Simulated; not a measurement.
A 54-atom cell of Cl on the Mo site in bcc Mo, charge 0, off equilibrium (a step of a relaxation). These are PBE, PAW (plane waves to 420 eV) values and carry that method's errors. 4×4×4 shifted k-points, no spin polarisation. The relaxation began from host sites. No random moves were made, so the site's symmetry is held.

```
54
Lattice="9.482 0.000 0.000 0.000 9.482 0.000 0.000 0.000 9.482" Properties=species:S:1:pos:R:3 pbc="T T T"
Cl     0.000     0.000     0.000
Mo     1.578     1.578     1.578
Mo     0.000     0.000     3.308
Mo     1.621     1.621     4.741
Mo     0.000     0.000     6.175
Mo     1.578     1.578     7.905
Mo     0.000     3.308     0.000
Mo     1.621     4.741     1.621
Mo     0.000     3.159     3.159
Mo     1.558     4.741     4.741
Mo     0.000     3.159     6.324
Mo     1.621     4.741     7.862
Mo     0.000     6.175     0.000
Mo     1.578     7.905     1.578
Mo     0.000     6.324     3.159
Mo     1.621     7.862     4.741
Mo     0.000     6.324     6.324
Mo     1.578     7.905     7.905
Mo     3.308     0.000     0.000
Mo     4.741     1.621     1.621
Mo     3.159     0.000     3.159
Mo     4.741     1.558     4.741
Mo     3.159     0.000     6.324
Mo     4.741     1.621     7.862
Mo     3.159     3.159     0.000
Mo     4.741     4.741     1.558
Mo     3.162     3.162     3.162
Mo     4.741     4.741     4.741
Mo     3.162     3.162     6.321
Mo     4.741     4.741     7.925
Mo     3.159     6.324     0.000
Mo     4.741     7.862     1.621
Mo     3.162     6.321     3.162
Mo     4.741     7.925     4.741
Mo     3.162     6.321     6.321
Mo     4.741     7.862     7.862
Mo     6.175     0.000     0.000
Mo     7.905     1.578     1.578
Mo     6.324     0.000     3.159
Mo     7.862     1.621     4.741
Mo     6.324     0.000     6.324
Mo     7.905     1.578     7.905
Mo     6.324     3.159     0.000
Mo     7.862     4.741     1.621
Mo     6.321     3.162     3.162
Mo     7.925     4.741     4.741
Mo     6.321     3.162     6.321
Mo     7.862     4.741     7.862
Mo     6.324     6.324     0.000
Mo     7.905     7.905     1.578
Mo     6.321     6.321     3.162
Mo     7.862     7.862     4.741
Mo     6.321     6.321     6.321
Mo     7.905     7.905     7.905
```

### Question
Which atoms (counted from 1) feel the largest forces, and how much energy is released from this frame to the end of the relaxation?

### Answer

```json
[
 {"atom": "Mo3", "Fx": "0.00", "Fy": "0.00", "Fz": "-1.28", "size (eV/Å)": "1.28"},
 {"atom": "Mo5", "Fx": "0.00", "Fy": "0.00", "Fz": "1.28", "size (eV/Å)": "1.28"},
 {"atom": "Mo7", "Fx": "0.00", "Fy": "-1.28", "Fz": "0.00", "size (eV/Å)": "1.28"},
 {"atom": "Mo13", "Fx": "0.00", "Fy": "1.28", "Fz": "0.00", "size (eV/Å)": "1.28"},
 {"atom": "Mo19", "Fx": "-1.28", "Fy": "0.00", "Fz": "0.00", "size (eV/Å)": "1.28"},
 {"atom": "Mo37", "Fx": "1.28", "Fy": "0.00", "Fz": "0.00", "size (eV/Å)": "1.28"}
]
```
From this frame to the end, the energy falls by 0.49 eV. This step had overshot and lies above the start at host sites, from which the whole relaxation releases only 0.14 eV.
